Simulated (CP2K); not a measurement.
Several settings converged on TaSb2 (C2/m, lowered to Cm by moving one atom off its site, 6 atoms in the cell)

```xyz
6
Lattice="5.4766 0.0000 0.0000 4.2207 3.4898 0.0000 -4.0069 -1.4419 7.2209" Properties=species:S:1:pos:R:3 pbc="T T T"
Ta     4.9821     1.7929     5.9062
Ta     0.7084     0.2549     1.3647
Sb    -0.7070    -0.2544     3.8654
Sb     6.3974     2.3022     3.3556
Sb     3.4817     1.2530     0.7965
Sb     2.2087     0.7949     6.4244
```

Base method: PBEsol, GPW, DZVP-MOLOPT-SR-GTH basis, GTH-PBE potentials (GTH_POTENTIALS) in CP2K.

Base settings: CUTOFF = 500 Ry; REL_CUTOFF = 50 Ry; SMEAR/METHOD = GAUSSIAN; SIGMA = 0.1 eV; KPOINTS/SCHEME = MONKHORST-PACK 4 4 2; GAMMA_CENTERED = T; XC_FUNCTIONAL = PBE:PBESOL; Ta/BASIS_SET = DZVP-MOLOPT-SR-GTH-q13; Ta/POTENTIAL = GTH-PBE-q13; Sb/BASIS_SET = DZVP-MOLOPT-SR-GTH-q5.

Core times come from one kind of shared machine, to one figure; runs under 30 s give none.

**The cutoff of the density grid**

The mesh stays at the base's, so the ladder's end is converged at best in this setting alone.

Only quantities that move along the ladder and can be compared are tabulated.

| CUTOFF | largest difference of a force vector from the last step's (eV/Å) | core time / last (rough) |
|---|---|---|
| 180 Ry | 0.020 | 0.6 |
| 220 Ry | 0.008 | 0.9 |
| 280 Ry | 0.001 | 0.6 |
| 350 Ry | 0.000 | 1 |
| 500 Ry | 0.000 | 0.9 |
| 1200 Ry | 0.000 | 1 |

Coarsest CUTOFF that holds the forces within 0.005 eV/Å of the last step, with all finer ones: 280 Ry; the step before is off by 0.008 eV/Å.

**The setting basis**

Level: DFT PBEsol, GPW, GTH-PBE potentials (from POTENTIAL_UZH for the two MOLOPT-PBE sets, from GTH_POTENTIALS for the three MOLOPT-SR sets).

Moved along: Ta/BASIS_SET, Sb/BASIS_SET, and with them the file of the potentials. Differences between MOLOPT-SR and MOLOPT-PBE rows can thus hold a part from the potentials as well as from the basis.

The second cell is the first with its lattice scaled by 0.98.

The mesh stays at the base's, so the ladder's end is converged at best in this setting alone.

The sets are ordered by size and need not be nested.

Only quantities that move along the ladder and can be compared are tabulated.

| basis (functions) | energy of the compressed cell less the first (meV/atom) | pressure (GPa) | largest difference of a force vector from the last step's (eV/Å) | core time / last (rough) |
|---|---|---|---|---|
| SZV-MOLOPT-SR-GTH-q13; SZV-MOLOPT-SR-GTH-q5 (36) | 31.55 | -0.07 | 0.356 | 0.5 |
| DZVP-MOLOPT-SR-GTH-q13; DZVP-MOLOPT-SR-GTH-q5 (104) | 30.90 | -0.15 | 0.026 | 0.9 |
| TZVP-MOLOPT-PBE-GTH-q13; TZVP-MOLOPT-PBE-GTH-q5 (138) | 28.42 | -0.41 | 0.040 | 0.8 |
| TZV2P-MOLOPT-SR-GTH-q13; TZV2P-MOLOPT-SR-GTH-q5 (172) | 27.34 | -0.49 | 0.041 | 1 |
| TZV2P-MOLOPT-PBE-GTH-q13; TZV2P-MOLOPT-PBE-GTH-q5 (200) | 24.78 | -0.80 | 0.000 | 1 |

Coarsest basis (functions) that holds the forces within 0.02 eV/Å: not settled: the last two steps still differ by 0.041 eV/Å, over half the tolerance, so the ladder does not show it.

Coarsest basis (functions) that holds the pressure within 0.5 GPa: not settled: the last two steps still differ by 0.32 GPa, over half the tolerance, so the ladder does not show it.

Coarsest basis (functions) that holds the energy of the compressed cell less the first within 2 meV/atom: not settled: the last two steps still differ by 2.6 meV/atom, over half the tolerance, so the ladder does not show it.

Two neighbours can agree and both be off: SZV-MOLOPT-SR-GTH-q13; SZV-MOLOPT-SR-GTH-q5 (36) and DZVP-MOLOPT-SR-GTH-q13; DZVP-MOLOPT-SR-GTH-q5 (104) differ by 0.08 GPa in the pressure, yet both lie at least 0.65 GPa from the last step.

On the base run: the starting cell comes from a database of computed structures (which also holds hypothetical and non-ambient phases and stackings), without a prior relaxation at this level. Its lattice was rescaled by up to half a per cent. One atom was moved a little off its site on purpose. Spin polarisation is off. Values carry the incompleteness of an atom-centred basis. The potentials were made for another functional than the one used. Without a gap this mesh is coarse (it stands for a supercell whose shortest vector is 15 Å).
